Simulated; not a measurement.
Surface energy of faces of diamond in PBE and in r2SCAN, in the program (plane waves, PAW). Symmetric slabs relaxed with PBE from ideal cuts in 1x1 cells (the lowest computed cut of each face; real faces may reconstruct in larger cells; bonds listed as broken broke during the relaxation, besides those cut to make the face); r2SCAN values are single points on them, with the bulk at the same level. No spin polarisation, though dangling bonds on such bare faces might carry moments; no spin-orbit coupling, no U.

```tsv
face	PBE (J/m²)	r2SCAN (J/m²)
(221) (4 C–C bonds broke)	4.66	5.13
(311)	5.97	6.37
(321) (2 C–C bonds broke)	5.49	?
(331) (2 C–C bonds broke)	4.74	5.17
(332) (4 C–C bonds broke)	6.55	7.07
```

Question: Fit a straight line y = a·x + b by least squares to the 4 complete rows (x: PBE (J/m²); y: r2SCAN (J/m²)).

Answer: the means are x̄ = 5.4800 and ȳ = 5.9350; Σ(x − x̄)² = 2.6050 and Σ(x − x̄)(y − ȳ) = 2.6538, so a = 1.019 and b = ȳ − a·x̄ = 0.352. The largest residual is 0.064.

Question: What does the line predict for the withheld row, (321) (2 C–C bonds broke), and what did the calculation give?

Answer: the line gives 5.95; the calculation gave 5.95, a miss of 0.00, well within the fitted rows' scatter (residuals up to 0.064), so so close a match is partly luck.

The program is an electronic-structure code.
